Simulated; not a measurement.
We look at the formation energy of Pt3Au (P1) from the elements. Reaction: Au (fcc) + 3 Pt (fcc) → Pt3Au (P1). Negative: the products are lower in energy. The value is per atom of the solid.

Pt3Au (P1), 32 atoms in the cell; this is a structure built by hand that this text hasn't matched to a measured one, k-point mesh 6×6×6 on the run's own vectors.
```
CELL_PARAMETERS angstrom
      8.03678     0.00057     0.00124
      0.00057     8.00838     0.00219
      0.00124     0.00220     8.05222
ATOMIC_POSITIONS crystal
  Au 0.00094 0.00030 0.99958
  Pt 0.00188 0.25062 0.25700
  Pt 0.24984 0.00432 0.24931
  Pt 0.25526 0.25014 0.00111
  Pt 0.00156 0.99943 0.50032
  Au 0.00134 0.25031 0.74859
  Pt 0.25192 0.99790 0.74995
  Pt 0.24972 0.25158 0.49968
  Au 0.00170 0.49985 0.99995
  Au 0.00140 0.74967 0.25066
  Pt 0.25253 0.49606 0.25167
  Pt 0.25396 0.75013 0.99597
  Pt 0.00092 0.50034 0.50041
  Pt 0.00095 0.74963 0.74483
  Pt 0.25410 0.50191 0.74833
  Pt 0.24779 0.74782 0.50223
  Pt 0.49776 0.00227 0.99786
  Pt 0.49900 0.25117 0.24937
  Pt 0.75047 0.00550 0.25588
  Au 0.74789 0.25064 0.99963
  Au 0.49787 0.00005 0.49989
  Pt 0.49780 0.25081 0.74928
  Pt 0.74742 0.99781 0.74456
  Pt 0.74976 0.25105 0.50063
  Pt 0.49740 0.49853 0.99880
  Au 0.49926 0.74988 0.25007
  Pt 0.74728 0.49478 0.25795
  Au 0.74793 0.74970 0.99938
  Pt 0.49828 0.49838 0.50127
  Pt 0.49897 0.74879 0.75025
  Pt 0.74476 0.50212 0.74306
  Pt 0.75231 0.74852 0.50250
```

Au (fcc, Fm-3m), 1 atom in the cell, k-point mesh 24×24×24 on the run's own vectors. Conventional cell: a = b = c = 4.1579 Å, α = β = γ = 90.00°.

Pt (fcc, Fm-3m), 1 atom in the cell, k-point mesh 26×26×26 on the run's own vectors. Conventional cell: a = b = c = 3.9721 Å, α = β = γ = 90.00°.

Plane-wave PAW calculations with the program, its default PAW set, cutoff 420 eV. The structures are at rest with PBE. Neutral cells; Fermi-Dirac smearing of at most 0.10 eV in the solids, energies taken to zero width. Larger cells are relaxed from a start prepared with the learned potential CHGNet, on a coarser mesh till forces fall under 0.03 eV/Å, which some starts already meet. A dispersion term (D3(BJ), or D4 for r2SCAN) was computed beside these levels and is taken off wherever the name lacks it. Space groups of crystals are read within 0.01 Å. No zero-point or thermal terms. Cells are local rest points, mostly with their start's symmetry. The runs are scalar-relativistic, without spin-orbit coupling.

Q: Predict the value from PBE.

A: 0.05 eV/atom, for Au (fcc) + 3 Pt (fcc) → Pt3Au (P1).
